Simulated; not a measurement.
Step 1 of the relaxation of Fe on the Si site in 6H silicon carbide, charge +1: positions (Å) and forces (eV/Å). All values below come from PBE, PAW (plane waves to 420 eV). Γ-point k-points, spin-polarised from a moment of 1 μB. The relaxation began from the geometry relaxed at the charge before, with small random moves. Other starts of this defect can end lower.

```
144
Lattice="9.2849 0.0000 0.0000 0.0000 10.7213 0.0000 0.0000 0.0000 15.1865" Properties=species:S:1:pos:R:3:forces:R:3 pbc="T T T"
Si     0.0011     0.0055     7.5910    0.0535   -0.1039    0.0183
Si    -0.0208     0.0301    15.1748    0.5415   -0.9171   -0.2246
Fe    -0.0174     1.7700     2.5506    0.2781    0.2611   -0.0636
Si    -0.0039     1.7877    12.6434    0.1481   -0.1457   -0.1467
Si    -0.0259     3.5645     5.0691    0.4705    0.9247   -0.1994
Si    -0.0005     3.5775    10.1182    0.0429   -0.0485    0.0873
Si     1.5627     0.9074     5.0223   -0.1161   -0.4766    1.0148
Si     1.5473     0.8938    10.1171    0.0125    0.0168    0.0883
Si     1.5450     2.6834     7.5868    0.1042   -0.0871    0.0826
Si     1.5177     2.6862    15.2017    0.3259   -0.3490   -1.0394
Si     1.5078     4.4701     2.5243    0.2678    0.6416    0.4760
Si     1.5462     4.4696    12.6470    0.1216   -0.1263   -0.1779
C      0.0141     0.0232     1.9006   -0.5983   -0.2399    0.1855
C      0.0026    -0.0054     9.4952   -0.0254    0.1711   -0.0089
C     -0.0090     1.7893     4.4662   -0.3741   -0.1492   -0.6894
C     -0.0262     1.7654    14.5522    0.2989    0.8232   -0.1870
C      0.0006     3.5697     6.9537   -0.1538   -0.0178    0.1256
C      0.0003     3.5736    12.0243   -0.0390    0.0778    0.0241
C      1.5441     0.8952     6.9563    0.0726    0.1084   -0.3147
C      1.5532     0.8947    12.0224   -0.1557   -0.0117    0.0231
C      1.5214     2.6849     1.8971    0.2578   -0.5812    0.5253
C      1.5455     2.6837     9.4920    0.0374    0.0564    0.0207
C      1.5224     4.4565     4.4151    0.3665   -0.0849    0.2765
C      1.5504     4.4634    14.5478   -0.1165    0.0355    0.3111
Si     0.0059     5.3604     7.5935   -0.0553    0.1654   -0.0261
Si     0.0065     5.3624    15.1851   -0.1803    0.0914    0.0703
Si     0.0061     7.1512     2.5329   -0.1931    0.1490    0.1054
Si    -0.0011     7.1440    12.6560    0.1058    0.0504   -0.2270
Si    -0.0019     8.9383     5.0629    0.0694    0.1116    0.1120
Si     0.0002     8.9309    10.1282    0.0767   -0.0222   -0.1088
Si     1.5493     6.2562     5.0560   -0.0109   -0.1009    0.0583
Si     1.5494     6.2578    10.1203   -0.0208   -0.1152   -0.0197
Si     1.5465     8.0420     7.5879    0.0896    0.0463    0.0591
Si     1.5504     8.0472    15.1845   -0.0334   -0.0338   -0.1030
Si     1.5357     9.8195     2.5654    0.6722    0.0524   -0.1155
Si     1.5517     9.8231    12.6500   -0.0064    0.0705   -0.0329
C     -0.0264     5.3795     1.9232    0.1100   -0.5461   -0.5810
C     -0.0009     5.3655     9.4976    0.0720   -0.0280   -0.0660
C      0.0041     7.1498     4.4253   -0.0395    0.1936    0.0769
C      0.0055     7.1499    14.5479   -0.0341   -0.0238    0.1941
C      0.0030     8.9390     6.9597   -0.1572   -0.0527   -0.1108
C      0.0060     8.9358    12.0237   -0.1195   -0.0230    0.0945
C      1.5541     6.2539     6.9593   -0.0894   -0.0577   -0.1473
C      1.5485     6.2550    12.0165    0.0121    0.0736    0.2163
C      1.5453     8.0446     1.9051   -0.1308   -0.0591    0.0095
C      1.5472     8.0383     9.4918    0.0302    0.1765    0.0612
C      1.5695     9.8473     4.4544   -0.6334   -0.4063   -0.3756
C      1.5464     9.8276    14.5532   -0.1478    0.2799    0.1468
Si     3.1013    -0.0026     7.5949   -0.1331    0.0845   -0.1126
Si     3.0976     0.0009    15.1905   -0.0962   -0.1891   -0.1584
Si     3.1022     1.7790     2.5747   -0.2265   -0.6677   -0.9946
Si     3.0910     1.7847    12.6517    0.0927    0.0197   -0.2351
Si     3.1004     3.5711     5.0602   -0.4181    0.2677   -0.1199
Si     3.1007     3.5743    10.1261   -0.1582   -0.0242   -0.1114
Si     4.6441     0.8975     5.0642   -0.4856   -0.3207    0.0970
Si     4.6471     0.8886    10.1221   -0.0584    0.1258   -0.0825
Si     4.6387     2.6798     7.5938    0.0625    0.0796   -0.0184
Si     4.6408     2.6749    15.1872   -0.1317    0.1414   -0.4182
Si     4.6487     4.4632     2.5328   -0.2360    0.3095    0.0277
Si     4.6481     4.4666    12.6559   -0.1557   -0.0696   -0.1592
C      3.0861    -0.0366     1.9050   -0.0404    0.7483    0.1805
C      3.0981     0.0037     9.4955   -0.0192    0.0129   -0.0050
C      3.0722     1.7820     4.4097    0.6776    0.2915    0.6790
C      3.0976     1.7830    14.5448   -0.3261    0.2014    0.5401
C      3.0926     3.5719     6.9527    0.0501    0.0185   -0.0239
C      3.0988     3.5703    12.0180   -0.0391    0.1214    0.2383
C      4.6395     0.8959     6.9583    0.1130   -0.0620   -0.0341
C      4.6437     0.8903    12.0162    0.0123    0.1473    0.2587
C      4.6440     2.6730     1.9020   -0.1667    0.3719   -0.0820
C      4.6396     2.6832     9.4950    0.1445   -0.0592    0.0460
C      4.6436     4.4650     4.4235    0.0056   -0.0933    0.0418
C      4.6429     4.4706    14.5543    0.0584   -0.1728    0.1457
Si     3.0990     5.3641     7.5940   -0.0840   -0.0643   -0.0151
Si     3.0976     5.3567    15.1896   -0.0111    0.1164   -0.1865
Si     3.0969     7.1528     2.5314   -0.0110    0.0905    0.1593
Si     3.0994     7.1510    12.6519   -0.0646   -0.1475   -0.0979
Si     3.1024     8.9342     5.0643    0.1584    0.0126    0.1074
Si     3.0951     8.9374    10.1209   -0.0044   -0.1223    0.0151
Si     4.6437     6.2501     5.0643   -0.0084    0.2078   -0.0342
Si     4.6388     6.2554    10.1248    0.1143   -0.1708   -0.0215
Si     4.6423     8.0441     7.5958    0.0459   -0.0285   -0.0021
Si     4.6400     8.0357    15.1851    0.1047    0.0941   -0.1178
Si     4.6398     9.8214     2.5294   -0.3520   -0.2118    0.3199
Si     4.6443     9.8325    12.6526    0.0097   -0.1637   -0.0480
C      3.0957     5.3644     1.9063   -0.3539   -0.4363   -0.0350
C      3.0912     5.3597     9.4936    0.1036    0.0696    0.0605
C      3.0979     7.1512     4.4263   -0.0235   -0.1203    0.0297
C      3.0985     7.1516    14.5507   -0.1332   -0.1102    0.0971
C      3.0990     8.9375     6.9565   -0.0362   -0.1033    0.0514
C      3.1018     8.9339    12.0217   -0.0804    0.1045    0.0444
C      4.6400     6.2529     6.9614    0.0867    0.0243   -0.1073
C      4.6425     6.2485    12.0253    0.0000    0.1397    0.0302
C      4.6398     8.0384     1.8990    0.1638   -0.3114    0.0918
C      4.6442     8.0395     9.5020    0.0134    0.1553   -0.0856
C      4.6467     9.8297     4.4341   -0.0826   -0.0478   -0.1163
C      4.6461     9.8286    14.5546    0.0304    0.0475   -0.0239
Si     6.1937    -0.0050     7.5944   -0.1892    0.0640    0.0024
Si     6.1952     0.0012    15.1878   -0.2470   -0.3209   -0.1564
Si     6.1954     1.8004     2.5127   -0.4598   -1.1849    0.8853
Si     6.1927     1.7809    12.6520   -0.0136    0.0466   -0.4118
Si     6.1898     3.5782     5.0571    0.0573    0.0591    0.0560
Si     6.1930     3.5687    10.1264   -0.1032    0.1092   -0.0731
Si     7.7068     0.8663     5.0572   -0.2015    0.5951    0.2620
Si     7.7414     0.8952    10.1185    0.0311   -0.1125    0.0543
Si     7.7346     2.6824     7.5873   -0.0292    0.0613    0.1646
Si     7.7168     2.6603    15.1619    0.4482    0.5133   -0.3056
Si     7.7119     4.4666     2.5479    0.7718    0.4450   -0.2649
Si     7.7347     4.4636    12.6509    0.1043    0.1151   -0.1404
C      6.1539    -0.0179     1.9069    0.7429    0.5880   -0.2119
C      6.1940     0.0001     9.4989    0.0022    0.0750   -0.0990
C      6.1530     1.7756     4.4327    0.8758    0.4689   -0.3874
C      6.1917     1.7851    14.5442   -0.2984   -0.0762    0.3213
C      6.1904     3.5744     6.9513   -0.0262   -0.0241   -0.0003
C      6.1916     3.5769    12.0255    0.0003   -0.1475    0.0954
C      7.7360     0.8958     6.9610    0.0500   -0.0445   -0.1609
C      7.7425     0.8905    12.0182   -0.1331    0.0562    0.1110
C      7.7411     2.6542     1.8851   -0.0828    0.2874    0.3512
C      7.7376     2.6810     9.4992    0.0291    0.0282   -0.1400
C      7.7536     4.4988     4.4142   -0.6080   -0.9328    0.3917
C      7.7397     4.4716    14.5534   -0.0051   -0.2745    0.1515
Si     6.1876     5.3619     7.5883    0.1257    0.0357    0.1580
Si     6.1914     5.3607    15.1801    0.0089   -0.0289   -0.0796
Si     6.1957     7.1462     2.5311   -0.2066    0.2139    0.2031
Si     6.1862     7.1479    12.6509    0.0795   -0.0601   -0.1388
Si     6.1868     8.9340     5.0576   -0.2204   -0.0921    0.2457
Si     6.1957     8.9352    10.1226   -0.0454   -0.1146   -0.0192
Si     7.7429     6.2584     5.0618    0.0065    0.3702    0.0857
Si     7.7419     6.2578    10.1223   -0.1204   -0.1064    0.0079
Si     7.7370     8.0397     7.5977    0.1245    0.0747   -0.1228
Si     7.7403     8.0383    15.1820   -0.0273   -0.0090   -0.0658
Si     7.7048     9.8375     2.5624    0.0290   -0.1186   -0.4593
Si     7.7387     9.8250    12.6557    0.0628   -0.0278   -0.3288
C      6.1963     5.3601     1.9029   -0.1865   -0.2695   -0.0955
C      6.1947     5.3575     9.4993   -0.0870    0.1156   -0.0533
C      6.1949     7.1478     4.4318   -0.0413   -0.0902   -0.0854
C      6.1887     7.1430    14.5485    0.0696    0.1370    0.1299
C      6.1955     8.9332     6.9576   -0.0709   -0.0246   -0.0306
C      6.1897     8.9362    12.0172    0.0679    0.0471    0.2245
C      7.7431     6.2566     6.9564   -0.0560   -0.1469   -0.0181
C      7.7408     6.2589    12.0223   -0.0886   -0.0642    0.1113
C      7.7356     8.0376     1.9036    0.2008    0.3327    0.0567
C      7.7427     8.0412     9.4928   -0.0900    0.0744    0.1203
C      7.7102     9.8504     4.4311    0.5939   -0.7372    0.0541
C      7.7424     9.8303    14.5494   -0.1630    0.0179    0.2912
```

The cell's energy here lies 0.49 eV above the relaxed end, reached after 6 steps.
